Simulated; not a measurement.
```xyz
5
Lattice="3.8394 0.0000 0.0000 0.0000 3.8394 0.0000 0.0000 0.0000 3.8394" Properties=species:S:1:pos:R:3 pbc="T T T"
Na     0.0000     0.0000     0.0000
Nb     1.9197     1.9197     1.9197
O      0.0000     1.9197     1.9197
O      1.9197     1.9197     0.0000
O      1.9197     0.0000     1.9197
```

No spin polarisation.

All numbers come from r2SCAN, PAW, 500 eV (scalar-relativistic without spin-orbit coupling). k-mesh 8×8×8 (Γ-centred); smearing 0.05 eV (Fermi–Dirac).

**Question.** Predict the width of the top valence band, smallest direct gap and band gap.

**Answer.** 
- Width of the top valence band = 1.20 eV
- Smallest direct gap = 3.03 eV
- Band gap = 2.30 eV

The cells carry an imposed strain or load. Whether these cells are dynamically stable was not tested. The cell was made from NaNbO3 in the cubic perovskite structure (space group Pm-3m, No. 221; a model cell) by this change: isotropic strain −2.76 %. Many cubic perovskites are stable only at high temperature; tilts and polar distortions were not tested.
